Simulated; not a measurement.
System: cubic perovskite CsPbF₃. Method: PBE-D3(BJ) (PAW).

Run with plane-wave cutoff 500 eV, scalar-relativistic PAW data made under PBE.

Computed at the level's own relaxed cell.

Task: Predict the equilibrium volume per atom and equilibrium lattice constant a.

Result: 
- equilibrium volume per atom = 23.13 Å³/atom
- equilibrium lattice constant a = 4.872 Å

Note: the volume lies 6 % above that of the published cell.

Spin–orbit coupling is not included; it can shift volumes and moduli of such heavy elements.

Computed values are for the static lattice.

Computing time: roughly 15 core-seconds.
